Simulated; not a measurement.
TiB2, point defects

Take a 12-atom supercell of TiB2 (space group P6/mmm, No. 191) at its relaxed geometry as the base.

```
CELL_PARAMETERS angstrom
      6.04939     0.00000     0.00000
     -3.02469     5.23892     0.00000
      3.02469     5.23892     3.22263
ATOMIC_POSITIONS crystal
  Ti 0.00000 0.00000 0.00000
  Ti 0.00000 0.50000 0.00000
  Ti 0.50000 0.00000 0.00000
  Ti 0.50000 0.50000 0.00000
  B  0.66667 0.83333 0.50000
  B  0.66667 0.33333 0.50000
  B  0.16667 0.83333 0.50000
  B  0.16667 0.33333 0.50000
  B  0.83333 0.66667 0.50000
  B  0.83333 0.16667 0.50000
  B  0.33333 0.66667 0.50000
  B  0.33333 0.16667 0.50000
```

One neutral defect a cell, atoms relaxed at fixed cell.

Method: plane-wave PAW DFT at the r2SCAN level (unnamed code 500 eV), no SOC.

| case | pressure | largest displacement of a host atom from its site in the perfect cell | energy gained by relaxation |
|---|---|---|---|
| perfect supercell | 0.0 GPa | – | – |
| B on a Ti site (antisite), symmetric start | -6.9 GPa | 0.01 Å | 0.01 eV |
| B vacancy, symmetric start | -0.9 GPa | 0.03 Å | 0.04 eV |
| B interstitial (started 1.54 Å from the nearest host atom), symmetric start | 25.0 GPa | 0.32 Å | – |
| Hf on a Ti site, symmetric start | 11.8 GPa | 0.03 Å | 0.07 eV |

The cell is small, so the values are those of an ordered compound at a high defect concentration; dilute-limit values will differ. The antisite, the vacancy and the Hf substitution kept the symmetry of their starts, while the B interstitial rose from Cmm2 to Cmmm. No start broke the symmetry further, so any of them may sit on a saddle. All final runs are without spin polarisation.
